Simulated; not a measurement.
Consider the formation energy of Mo2SiN (P6₃/mmc) from the elements. Reaction: Si (diamond) + 2 Mo (bcc) + 1/2 N2 (gas) → Mo2SiN (P6₃/mmc). The sign is products less reactants. The value is per atom of the solid.

Mo2SiN (P6₃/mmc), 8 atoms in the cell; this is a structure built by hand that this text hasn't matched to a measured one; spin state with PBE: run without spin, k-point mesh 18×18×4 on the run's own vectors.
```
Mo2NSi
1.0
    2.98309     0.00000     0.00000
   -1.49155     2.58343     0.00000
    0.00000     0.00000    12.99779
Si Mo N
2 4 2
Cartesian
  0.00000   1.72229   9.74834
  1.49155   0.86114   3.24945
  0.00000   1.72229   1.29019
  1.49155   0.86114   7.78908
  1.49155   0.86114  11.70760
  0.00000   1.72229   5.20870
  0.00000   0.00000   0.00000
  0.00000   0.00000   6.49889
```

Si (diamond, Fd-3m), 2 atoms in the cell, k-point mesh 10×10×10 on the run's own vectors. Conventional cell: a = 5.470 Å, b = 5.470 Å, c = 5.470 Å, α = 90.00°, β = 90.00°, γ = 90.00°.

Mo (bcc, Im-3m), 1 atom in the cell; spin state with PBE: run without spin, k-point mesh 26×26×26 on the run's own vectors. Conventional cell: a = 3.161 Å, b = 3.161 Å, c = 3.161 Å, α = 90.00°, β = 90.00°, γ = 90.00°.

An isolated N2 molecule (singlet) in a box of 11 × 11 × 13 Å.

Plane-wave PAW calculations with the program, its default PAW set, cutoff 500 eV. The structures are at rest with PBE; other levels are single points on them. Neutral cells; Fermi-Dirac smearing of at most 0.10 eV in the solids, energies taken to zero width. The lattices are those relaxed with PBE, so at other levels the solids can be strained. A dispersion term (D3(BJ), or D4 for r2SCAN) was computed beside these levels and is taken off wherever the name lacks it. Static lattices, no vibrational contributions. Cells are local rest points, mostly with their start's symmetry. The d electrons get no Hubbard U.

Question: What is the computed value (r2SCAN)?

Answer: -0.13 eV/atom, for Si (diamond) + 2 Mo (bcc) + 1/2 N2 (gas) → Mo2SiN (P6₃/mmc).
